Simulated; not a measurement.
The reference is AlAs in the zinc blende structure (space group F-43m, No. 216; a = 5.678 Å).

Modification: full substitution As → Sb; the structure is relaxed again.

Levels (PAW): r2SCAN (500 eV, scalar-relativistic without spin-orbit coupling); HSE06+SOC (420 eV, spin-orbit coupling included).

The geometry is relaxed with r2SCAN.

```
Item                                        Value
----------------------------  -------------------
r2SCAN band gap                           1.51 eV
r2SCAN valence-band top at Γ  0.00, 0.00, 0.00 eV
```

Task: Predict the band gap and valence-band top at Γ from HSE06+SOC.

Result: The band gap increases by 0.047 eV (1.51 eV → 1.55 eV); the valence-band top at Γ (three highest Kramers pairs, from the VBM) changes from 0.00, 0.00, 0.00 eV to 0.00, 0.00, -0.72 eV. The threefold valence maximum splits by Δso ≈ 0.72 eV.

Single points use the geometry relaxed with r2SCAN. HSE06 was sampled on its mesh, a few special points and the semilocal edge points, so its gap is an upper bound. The spin-orbit shifts are approximate. Spin-orbit coupling, missing from the scalar runs, can matter with Sb. Whether these cells are dynamically stable was not tested.
